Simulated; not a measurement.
The structure below was relaxed with PBEsol (PAW; 420 eV plane waves; spin-orbit coupling left out).

Space group F-43m (No. 216); a = 4.982 Å, b = 4.982 Å, c = 4.982 Å, α = 90.00°, β = 90.00°, γ = 90.00°

```csv
atom,site,symmetry,x,y,z
W,4d,-43m,0.7500,0.7500,0.7500
Be,4a,-43m,0.0000,0.0000,0.0000
```

Task: Write out a cell with all atoms.

Result: 
```
BeW
1.0
    4.98224     0.00000     0.00000
    0.00000     4.98224     0.00000
    0.00000     0.00000     4.98224
W Be
4 4
Cartesian
  1.24556   1.24556   3.73668
  1.24556   3.73668   1.24556
  3.73668   1.24556   1.24556
  3.73668   3.73668   3.73668
  0.00000   0.00000   0.00000
  0.00000   2.49112   2.49112
  2.49112   0.00000   2.49112
  2.49112   2.49112   0.00000
```
This is the conventional cell.

Stability against distortions was not tested. All final runs are without spin polarisation. The cell was made from BeTe by this change: Te → W; the result is a hypothetical phase, not in the database extracts checked.
